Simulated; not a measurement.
# Cd with two functionals, pressure −2 GPa

Consider Cd in the hcp (Mg type) structure (space group P6_3/mmc, No. 194; a = 3.0159 Å, c = 5.8216 Å).

(Cell as relaxed with PBE.)

Levels (PAW, earlier PAW set): PBE (420 eV, no spin-orbit coupling); r2SCAN (500 eV, scalar-relativistic without spin-orbit coupling).

Each level relaxes its own structure.

| base | PBE | r2SCAN |
|---|---|---|
| volume per atom | 22.93 Å³ | 22.04 Å³ |
| lattice parameter a | 5.699 bohr | 5.597 bohr |
| band gap | zero | zero |

Now apply this change: a negative pressure, −2 GPa.

| quantity | PBE | r2SCAN |
|---|---|---|
| lattice parameter a | 5.756 bohr | 5.641 bohr |
| c/a ratio | 1.997 | 2.015 |

PBE's lattice parameter a lies 0.1144 bohr above r2SCAN's (2.0 %); PBE's c/a ratio lies 0.0172 below r2SCAN's. Both used an 18 × 18 × 8 k-mesh; Cd's c/a is soft and sensitive to the mesh, so this small difference in c/a is not firmly settled. Neither level is exact; r2SCAN is the comparison here, not a measurement.

Load acts through the strain it causes; cell and atoms are relaxed under it. Stability against distortions was not tested. No dispersion term is included. Cd is a metal with a stretched hcp cell, bonded in all directions but more weakly along c.
